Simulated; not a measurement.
Consider KI in the rock salt structure (space group Fm-3m, No. 225; a = 7.0065 Å). Axes: x, y, z lie along the cube axes.

Level of theory: PBEsol, PAW, cutoff 420 eV, spin-orbit coupling left out.

Before the change:

The band gap comes out as 3.87 eV and the pressure is 0.00 GPa.

It is then changed as follows: the symmetric strain tensor [-0.0098 0.0177 0.0281; 0.0177 -0.0076 -0.0038; 0.0281 -0.0038 0.0107]; the atoms relax in the strained cell.

### Question
What happens to the band gap and pressure?

### Answer
The band gap falls by 0.09 eV, from 3.87 eV to 3.78 eV; the pressure (mean of the normal stresses, compression positive) goes from zero to 0.10 GPa.

Spin-orbit coupling, missing from the scalar runs, can matter with I. No phonon test of stability was made.
